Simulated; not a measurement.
We consider CsCl-type TlI (high-temperature phase), described by HSE06 (PAW).

Numerical settings: plane-wave cutoff 460 eV, 6×6×6 k mesh, Fermi–Dirac smearing 0.01 eV, scalar-relativistic PAW data made under PBE.

Cell (relaxed at this level):

```cif
data_ITl
_chemical_formula_sum 'Tl1 I1'
_space_group_name_H-M_alt 'P 1'
_space_group_IT_number 1
_cell_length_a 4.26754
_cell_length_b 4.26754
_cell_length_c 4.26754
_cell_angle_alpha 90.000
_cell_angle_beta 90.000
_cell_angle_gamma 90.000
loop_
_space_group_symop_operation_xyz
  'x, y, z'
loop_
_atom_site_label
_atom_site_type_symbol
_atom_site_fract_x
_atom_site_fract_y
_atom_site_fract_z
_atom_site_occupancy
Tl1 Tl 0.00000 0.00000 0.00000 1
I1 I 0.50000 0.50000 0.50000 1
```

**Question.** Predict the Γ–Γ gap, smallest direct gap on the k points sampled, band gap and pressure derivative B′ of the bulk modulus.

**Answer.** 
Γ–Γ gap: 7.66 eV
smallest direct gap on the k points sampled: 2.72 eV
band gap: 2.44 eV
pressure derivative B′ of the bulk modulus: 5.2

Note: the volume lies 5 % above that of the published cell.

Spin–orbit coupling is not included; with these elements it can move the gap by several tenths of an eV or more.

The computed numbers hold no vibrational or temperature effects.

Computing time: roughly 18 core-minutes.
